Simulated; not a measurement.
# Band gap (eV)

Cell A: Al2O3 (corundum, R-3c), 10 atoms in the cell, k-point mesh 8×8×8 on the run's own vectors. Conventional cell: a = 4.808 Å, b = 4.808 Å, c = 13.123 Å, α = 90.00°, β = 90.00°, γ = 120.00°.

Cell B: Ga2O3 (corundum, R-3c), 10 atoms in the cell, k-point mesh 8×8×8 on the run's own vectors. Conventional cell: a = 5.058 Å, b = 5.058 Å, c = 13.624 Å, α = 90.00°, β = 90.00°, γ = 120.00°.

Plane-wave PAW calculations with the program, its PAW set soft_1, cutoff 420 eV, 500 eV for r2SCAN. The structures are at rest with PBE; other levels are single points on them. HSE06 runs on coarser k-point meshes, which give the PBE gaps of the finer ones within 0.03 eV. Neutral cells; Fermi-Dirac smearing of at most 0.05 eV in the solids, energies taken to zero width. The lattices are those relaxed with PBE, so at other levels the solids can be strained, which adds to the spread. No structure search was made; lower ones may exist. Spin-orbit coupling is left out. A dispersion term ran beside these levels; it doesn't touch the electrons. Gaps are highest filled to lowest empty Kohn-Sham level on the run's k-point mesh, states of defects and surfaces included; edges off the mesh make the true gap smaller, and under 0.08 eV counts as none; a gap is called direct where the least direct separation is within 0.02 eV of it.

```csv
cell,PBE,r2SCAN,HSE06
A,5.86 (direct),6.74 (direct),?
B,2.42 (indirect),3.10 (indirect),4.13
```

Problem. What belongs in the gaps?

Solution. 
- A, HSE06: 7.70
